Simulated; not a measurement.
This concerns the formation energy of Ta4C3 (R-3m) from the elements. Reaction: 3 C (graphite) + 4 Ta (bcc) → Ta4C3 (R-3m). A negative value means that the right-hand side lies lower. The value is per atom of the solid.

Ta4C3 (R-3m), 7 atoms in the cell; this is a structure built by hand that this text hasn't matched to a measured one, k-point mesh 12×12×12 on the run's own vectors.
```
CELL_PARAMETERS angstrom
     -1.56111     2.70393     0.00000
     -3.12223     0.00000     0.00000
     -1.56111     0.90131    10.05743
ATOMIC_POSITIONS crystal
  Ta 0.28954 0.28954 0.13138
  C  0.58034 0.58034 0.25897
  Ta 0.87390 0.87390 0.37830
  Ta 0.12610 0.12610 0.62170
  C  0.41966 0.41966 0.74103
  Ta 0.71046 0.71046 0.86862
  C  0.00000 0.00000 0.00000
```

C (graphite, P6₃/mmc), 4 atoms in the cell, k-point mesh 18×18×6 on the run's own vectors. Conventional cell: a = b = 2.465 Å, c = 6.741 Å, α = β = 90.00°, γ = 120.00°.

Ta (bcc, Im-3m), 1 atom in the cell, k-point mesh 26×26×26 on the run's own vectors. Conventional cell: a = 3.2870 Å, b = 3.2870 Å, c = 3.2870 Å, α = 90.00°, β = 90.00°, γ = 90.00°.

All numbers come from an electronic-structure code, plane waves with PAW, its PAW set soft_1, cutoff 420 eV, 500 eV for r2SCAN. The structures are at rest with PBE+D3(BJ); other levels are single points on them. Neutral cells; Fermi-Dirac smearing of at most 0.10 eV in the solids, energies taken to zero width. The lattices are those relaxed with PBE+D3(BJ), so at other levels the solids can be strained, which adds to the spread. A dispersion term (D3(BJ), or D4 for r2SCAN) was computed beside these levels and is taken off wherever the name lacks it. Nuclei at rest; no vibrational terms. Cells are local rest points, mostly with their start's symmetry. The runs are scalar-relativistic, without spin-orbit coupling.

Task: Give the value at the level PBE.

Result: -0.64 eV/atom, for 3 C (graphite) + 4 Ta (bcc) → Ta4C3 (R-3m).

Task: How does the value move with the functional?

Result: 
| Functional | value (eV/atom) | less PBE |
|---|---|---|
| PBE+D3(BJ) | -0.67 | -0.03 |
| r2SCAN | -0.72 | -0.08 |

The levels span 0.08 eV/atom, from r2SCAN (-0.72) to PBE (-0.64).
